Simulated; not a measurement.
The parent structure is CsSnI₃ in the cubic perovskite structure (space group Pm-3m, No. 221; a = 6.130 Å).

One thing is altered: full substitution Sn → Sb; the structure is relaxed again.

Levels (PAW, earlier PAW set): PBEsol (420 eV, without spin-orbit coupling); r2SCAN (500 eV, no spin-orbit coupling).

The geometry is relaxed with PBEsol.

| Item | Result |
|---|---|
| PBEsol pressure | 0.0 GPa |

Q: Predict the pressure from r2SCAN.

A: The pressure goes from zero to 0.9 GPa.

Single points use the geometry relaxed with PBEsol. Their cutoffs differ, which shifts pressures a little. No phonon test of stability was made. As relaxed here, CsSbI3 is a hypothetical phase, not in the database extracts checked. The final runs are not spin-polarised. An odd electron count without spin: CsSbI3. Many cubic perovskites are stable only at high temperature; tilts and polar distortions were not tested.
